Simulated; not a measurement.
Consider Mg₃Sb₂ (space group P-3m1, No. 164; a = 4.596 Å, c = 7.272 Å).

(Cell as relaxed with PBE.)

Levels (PAW): PBE (420 eV, spin-orbit coupling left out); r2SCAN (500 eV, scalar-relativistic without spin-orbit coupling).

Each level relaxes its own structure.

```tsv
base	PBE	r2SCAN
volume per atom	26.60 Å³	26.18 Å³
lattice parameter a	4.596 Å	4.567 Å
band gap	0.15 eV	0.61 eV
```

Now apply this change: cell and atoms relaxed at a pressure of 0.7 GPa.

```tsv
quantity	PBE	r2SCAN
gap character	indirect, Γ → k = (0, 0.417, 0.286) in the run's primitive reciprocal basis (lowest point of the 12×12×7 k-mesh; the true minimum may lie nearby)	indirect, Γ → K
band gap	0.16 eV	0.59 eV
c/a ratio	1.581	1.585
shift of the gap caused by the change	+0.01 eV	-0.02 eV
valence-band top at Γ (three highest levels, from the VBM)	0.00, -0.40, -0.40 eV	0.00, -0.42, -0.42 eV
```

They disagree on the gap character; PBE's band gap lies 0.43 eV below r2SCAN's; PBE's c/a ratio lies 0.004 below r2SCAN's; PBE's shift of the gap caused by the change lies 0.03 eV above r2SCAN's. Neither level is exact; r2SCAN is the comparison here, not a measurement.

With Sb present, leaving out spin-orbit coupling can change the band edges. Load acts through the strain it causes; cell and atoms are relaxed under it. No phonon test of stability was made. The zero or small gap of Mg3Sb2 can change with the level of theory.
